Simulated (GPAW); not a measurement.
GPAW run on MoSi2 (I4mm, 3 atoms in the cell): self-consistent single point.

Method of the run: PBE, GPAW PAW datasets PBE (gpaw-data 1.0.1) (plane waves; GPAW 25.7.0).

```
MoSi2
1.0
   -1.59698     1.59698     3.90537
    1.59698    -1.59698     3.90537
    1.59698     1.59698    -3.90537
Si Mo
2 1
Direct
  0.67140   0.67140   0.00000
  0.33500   0.33500   0.00000
  0.00000   0.00000   0.00000
```

Reference input (self-consistent single point, DFT PBE, plane waves, GPAW PAW datasets PBE (gpaw-data 1.0.1)): mode = pw; ecut = 600 eV; xc = PBE; kpts = 7 7 7; mesh shift (steps) = 0 0 0; occupations.name = methfessel-paxton; occupations.width = 0.1 eV; occupations.order = 0; nbands = -7; convergence.density = 1e-05 e/electron; symmetry.symmorphic = false; symmetry.tolerance = 0.0005. This run's input differs from it in these lines:

```diff
@@ -15,4 +15,4 @@
             xc='PBE',
-            kpts=(7, 7, 7),
-            occupations={'name': 'methfessel-paxton', 'width': 0.1, 'order': 0},
+            kpts=(13, 13, 13),
+            occupations={'name': 'methfessel-paxton', 'width': 0.05, 'order': 0},
             nbands=-7,
```

The program printed (abridged):

```
     iter     time        total  log10-change:
                         energy   eigst   dens
iter:   1 --:--:--   -24.437995
iter:   2 --:--:--   -24.236658   -0.62  -1.11
iter:   3 --:--:--   -23.577739   -1.19  -1.14
iter:   4 --:--:--   -23.584501   -2.55  -1.28
iter:   5 --:--:--   -23.511678   -1.59  -1.34
iter:   6 --:--:--   -23.496612   -3.18  -2.04
iter:   7 --:--:--   -23.492476   -3.30  -2.27
iter:   8 --:--:--   -23.495256c  -3.85  -2.65
iter:   9 --:--:--   -23.492264c  -3.65  -2.57
iter:  10 --:--:--   -23.492251c  -4.64  -3.20
iter:  11 --:--:--   -23.492236c  -6.36  -3.49
iter:  12 --:--:--   -23.492226c  -5.85  -3.53
iter:  13 --:--:--   -23.492228c  -7.08  -3.89
iter:  14 --:--:--   -23.492225c  -7.52c -3.88
iter:  15 --:--:--   -23.492224c  -7.38  -3.95
iter:  16 --:--:--   -23.492224c  -7.83c -3.97
iter:  17 --:--:--   -23.492225c  -7.57c -4.00
iter:  18 --:--:--   -23.492223c  -7.14  -4.06
iter:  19 --:--:--   -23.492223c  -8.34c -4.28
iter:  20 --:--:--   -23.492223c  -7.44c -4.32
iter:  21 --:--:--   -23.492223c  -7.71c -4.73
iter:  22 --:--:--   -23.492223c  -8.66c -4.73
iter:  23 --:--:--   -23.492223c  -8.25c -4.99
iter:  24 --:--:--   -23.492223c  -9.22c -5.18c
Converged after 24 iterations.

Dipole moment: (-0.000000, -0.000000, 0.159688) |e|*Ang

Energy contributions relative to reference atoms: (reference = -125906.761132)

Kinetic:         +3.339988
Potential:       -3.456350
External:        +0.000000
XC:             -23.075479
Entropy (-ST):   -0.000438
Local:           -0.300163
SIC:             +0.000000
--------------------------
Free energy:    -23.492442
Extrapolated:   -23.492223

Showing only first 2 kpts
 Kpt  Band  Eigenvalues  Occupancy
  0     9      9.55729    2.00000
  0    10     12.68955    0.00000
  0    11     15.30756    0.00000
  0    12     15.34990    0.00000

  1     9     10.21474    2.00000
  1    10     12.04080    2.00000
  1    11     14.85837    0.00000
  1    12     15.65004    0.00000

Fermi level: 12.31221

No gap
No difference between direct/indirect transitions
Energy (eV): -23.492223

Forces in eV/Ang:
  0 Si    0.00000    0.00000   -0.61487
  1 Si    0.00000    0.00000    0.25474
  2 Mo    0.00000   -0.00000    0.36022

Stress tensor:
    -0.029892    -0.000000     0.000000
    -0.000000    -0.029892    -0.000000
     0.000000    -0.000000    -0.037021
Stress (GPa, Voigt): [-4.7893 -4.7893 -5.9314 -0.      0.     -0.    ]
```

The run converged in 24 iterations. GPAW prints stress with tension positive. Against the reference run the free energy stays essentially unchanged (within 1 meV/atom), the pressure moves little (5.16 to 5.17 GPa) and the largest force goes from 0.638 to 0.615 eV/Å.

The starting cell has typed, rounded lattice constants, without a prior relaxation at this level. Its lattice was rescaled by up to half a per cent. One atom was moved a little off its site on purpose. Spin polarisation is off. With a pressure of about 5 GPa the cell is away from its equilibrium volume at this level.

Cost on one core of a shared machine: roughly 5 min.
